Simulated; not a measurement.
For ZnSnP2 (I-42d, No. 122; start mp-4175), LDA (plane waves, PAW) gives:

```
Quantity                Value
-------------------  --------
lattice constant a    5.571 Å
lattice parameter c  11.184 Å
```

Problem. What does PBEsol (plane waves, PAW) give for the same quantities?

Solution. 
- lattice constant a: 5.621 Å (rises by 0.9 %)
- lattice parameter c: 11.283 Å (rises by 0.9 %)

Changes are worked out from the printed values.

Unless a cell is named, each level is at its own relaxed cell (LDA 21.69, PBEsol 22.28 Å³/atom).

Caveats: the relaxation could not lower the start's symmetry, so the cell can be a saddle point above a distorted one (LDA, PBEsol). The program's density-functional and Hartree–Fock values are scalar-relativistic unless marked +SOC, with PAW data made under PBE.

A start named mp-… is a Materials Project structure, which can be a computed phase never made.
